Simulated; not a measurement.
# ScCuO2, response to strain

The parent structure is ScCuO2 (space group P6_3/mmc, No. 194; a = 3.203 Å, c = 11.284 Å). Axes: x lies along a and z along c of the hexagonal cell.

Strains are applied to the cell and any free atomic positions relax.

Level of theory: PBEsol, PAW, 420 eV (without spin-orbit coupling).

Computed cases, in order: the unstrained base; uniaxial strain ε_xx = +0.75 %; uniaxial strain ε_xx = +1.50 %; uniaxial strain ε_xx = +2.25 %; uniaxial strain ε_xx = +3.00 %.

Between which two neighbouring cases does the gap turn between direct and indirect?

Between the unstrained base (2.33 eV, direct at M) and uniaxial strain ε_xx = +0.75 % (2.31 eV, indirect, Y → S). The whole series: the unstrained base: 2.33 eV, direct at M; uniaxial strain ε_xx = +0.75 %: 2.31 eV, indirect, Y → S; uniaxial strain ε_xx = +1.50 %: 2.30 eV, indirect, Y → S; uniaxial strain ε_xx = +2.25 %: 2.29 eV, indirect, Y → S; uniaxial strain ε_xx = +3.00 %: 2.27 eV, indirect, Y → S.

No phonon test of stability was made. No Hubbard U is applied. All final runs are without spin polarisation. Labels are those of the standard path for the cell's own space group.
